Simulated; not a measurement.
Starting structure for a constructed model of the (100) surface of fcc Cu, c(2x2) layer of F, one a cell, on the site that continues the host's stacking (bottom of the slab: a bare face, its two planes held).

```xyz
13
Lattice="2.5668 2.5668 0.0000 -2.5668 2.5668 0.0000 0.0000 0.0000 26.0000" Properties=species:S:1:pos:R:3 pbc="T T T"
Cu     1.2834     1.2834     8.0307
Cu    -1.2834     1.2834     8.0307
Cu     0.0000     0.0000     9.8457
Cu     0.0000     2.5668     9.8457
Cu     1.2834     1.2834    11.6607
Cu    -1.2834     1.2834    11.6607
Cu     0.0000     0.0000    13.4757
Cu     0.0000     2.5668    13.4757
Cu     1.2834     1.2834    15.2907
Cu    -1.2834     1.2834    15.2907
Cu     0.0000     0.0000    17.1057
Cu     0.0000     2.5668    17.1057
F      1.2834     1.2834    17.9693
```

These are PBE (plane waves to 420 eV, PAW) values and carry that method's errors.

Model: 13-atom slab, 9.9 Å thick at the start (thin: gaps and levels are the slab's own), 10x10x1 mesh, Fermi-Dirac 0.1 eV, dipole correction, 4 atoms held, the rest relaxed; held to the start's symmetry, so lower structures may exist; no spin, no spin-orbit, no U. Held atoms (counted from 1): 1, 2, 3, 4.

Problem. Which atoms move most when this structure relaxes, how far, and what energy is gained?

Solution. the energy falls by 0.56 eV. It is one candidate, not shown to be the stable structure of the face. Moves over a fifth of the largest (Å, atoms counted from 1):

```
atom    Δx    Δy    Δz
----  ----  ----  ----
F13   0.00  0.00  0.40
```

Path of the relaxation:

```tsv
step	E − E_final (eV)	largest force component (eV/Å)
1	0.560	2.872
2	0.249	1.887
3	0.006	0.248
4	0.001	0.063
5	0.000	0.032
6	0.000	0.001
```
